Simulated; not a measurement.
The crystal is rock-salt MgO, written in a hexagonal cell.

Tunnelling through a barrier is set by its complex band structure: the current falls as exp(−2κd) with the smallest κ.

Data:

```
MgO
1.0
    2.97527     0.00000     0.00000
    0.00000     7.28789     0.00000
   -1.48763     0.00000     2.57666
Mg O
3 3
Direct
  0.00000   0.50000   0.33333
  0.66667   0.16667   0.66667
  0.33333   0.83333   0.00000
  0.00000   0.00000   0.33333
  0.66667   0.66667   0.66667
  0.33333   0.33333   0.00000
```

The cell was relaxed by PBE-D3(BJ).

Transport runs along the normal of the first two printed cell vectors.

The gap is the functional's own. No spin-orbit coupling. Mid-gap values are those at the computed energy nearest the middle.

### Question
Give the band gap and the smallest decay constant κ at mid-gap that r2SCAN run with an electronic-structure code yields.

### Answer
Gap 5.66 eV on a 12×4×12 mesh; κ = 0.360 1/Å, at the zone centre.
